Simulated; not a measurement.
Start from BAs in the zinc blende structure (space group F-43m, No. 216; a = 4.7679 Å).

The other end (x = 1) is GaB in the zinc blende structure (space group F-43m, No. 216; a hypothetical phase, not in the database extracts checked): 14.55 Å³/atom, gap zero; this end may not be an ambient phase.

Calculations: PBEsol, no spin-orbit coupling.

The change: Ga replaces 75.0 % of the As, ordered in a cell of 8 atoms (starting symmetry P-43m) and fully relaxed.

Tabulated Pauling electronegativity and covalent radius: As 2.18, 1.19 Å; Ga 1.81, 1.22 Å.

Starting cell:

```xyz
8
Lattice="-4.8543 0.0000 0.0000 0.0000 -4.8543 0.0000 0.0000 0.0000 4.8543" Properties=species:S:1:pos:R:3 pbc="T T T"
As    -1.2136    -1.2136     3.6408
Ga    -3.6408    -1.2136     1.2136
Ga    -1.2136    -3.6408     1.2136
Ga    -3.6408    -3.6408     3.6408
B      0.0000     0.0000     0.0000
B     -2.4272    -4.8543     2.4272
B     -4.8543    -2.4272     2.4272
B     -2.4272    -2.4272     0.0000
```

Question: How does this affect the mean first-shell distances?

Answer: The mean first-shell distances comes out as As–B 1.996 Å (end compound 2.065 Å), Ga–B 2.140 Å (end compound 2.114 Å).

Question: Estimate the effect on the mixing energy.

Answer: The mixing energy amounts to -0.03 eV/atom (to 0.01 eV only: unlike meshes or grids) (against an end that may be hypothetical).

These are small ordered cells, not random alloys; other orderings at the same x differ. Whether these cells are dynamically stable was not tested. The final runs are not spin-polarised.
